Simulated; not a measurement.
The reference is BP in the zinc blende structure (space group F-43m, No. 216; a = 4.5485 Å). Axes: x, y, z lie along the cube axes.

All numbers come from PBE, no spin-orbit coupling.

Strains are applied to the cell and any free atomic positions relax; under biaxial strain the out-of-plane vector relaxes too; under stress the whole cell relaxes.

One change was made to it. Results:

```csv
quantity,base,after
energy relative to the base (free energy F),0 meV/atom,+1.2 meV/atom
smallest direct gap,3.39 eV,3.31 eV
```

Task: Name the change that was made.
A) biaxial strain −1.00 %, plane normal [001], relaxed out of plane
B) isotropic strain −1.87 %
C) uniaxial stress, 5 GPa compression along z
D) strain tensor (xx, yy, zz, yz, xz, xy) = (−0.35, −0.52, +0.01, +0.29, +0.28, −0.24) %

Result: D, strain tensor (xx, yy, zz, yz, xz, xy) = (−0.35, −0.52, +0.01, +0.29, +0.28, −0.24) %. For comparison, the energy relative to the base in the other runs: uniaxial stress, 5 GPa compression along z gives +3.0 meV/atom; isotropic strain −1.87 % gives +20 meV/atom; biaxial strain −1.00 %, plane normal [001], relaxed out of plane gives +2.9 meV/atom.

Stability under load was not tested beyond the relaxation.
